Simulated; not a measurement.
Input:

```xyz
3
Lattice="0.0000 3.2507 3.3482 3.2507 0.0000 3.3482 3.2507 3.2507 0.0000" Properties=species:S:1:pos:R:3 pbc="T T T"
Na     1.6253     1.6253     1.6741
Na     4.8760     4.8760     5.0223
S      0.0000     0.0000     0.0000
```

No spin polarisation.

The values are results of DFT with PBEsol, PAW potentials and a 420 eV plane-wave cutoff, no spin-orbit coupling, not measurements. k-mesh 9×9×9 (Γ-centred); smearing 0.05 eV (Fermi–Dirac).

Predict the band gap.

2.31 eV.

Estimate the pressure (mean of the normal stresses, compression positive).

-0.82 GPa.

The cells carry an imposed strain or load. Whether these cells are dynamically stable was not tested. The cell was made from Na2S in the anti-fluorite structure (space group Fm-3m, No. 225) by this change: uniaxial strain ε_zz = +3.00 %.
